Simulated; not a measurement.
The reference is NiTe₂ in the CdI2 type structure (space group P-3m1, No. 164; not spin-polarised; layered, stacked along the Cartesian z axis; relaxed with 0.1 eV smearing).

```xyz
3
Lattice="3.8485 0.0000 0.0000 -1.9243 3.3329 0.0000 0.0000 0.0000 5.2894" Properties=species:S:1:pos:R:3 pbc="T T T"
Ni     0.0000     0.0000     0.0000
Te     0.0000     2.2219     1.3029
Te     1.9243     1.1110     3.9864
```

Cartesian axes are those of the cell as printed.

Computed with r2SCAN+rVV10 (PAW; 500 eV plane waves; without spin-orbit coupling).

Now apply this change: uniaxial strain ε_xx = −1.90 %, all other strain components held at zero, atoms relaxed at fixed cell.

Q: Predict the stress tensor and what it implies for the stiffness.

A: Stress of the strained cell less that of the base (GPa, compression positive):
```
    2.7     0.0     0.0
    0.0     1.0    -0.2
    0.0    -0.2     0.7
```

Then −Δσ_ii/ε with ε = -0.0190 gives secant stiffness values (nonlinear terms included at this strain): C11 ≈ 143 GPa, C12 ≈ 51 GPa and C13 ≈ 35 GPa.

Stability against distortions was not tested. All final runs are without spin polarisation.
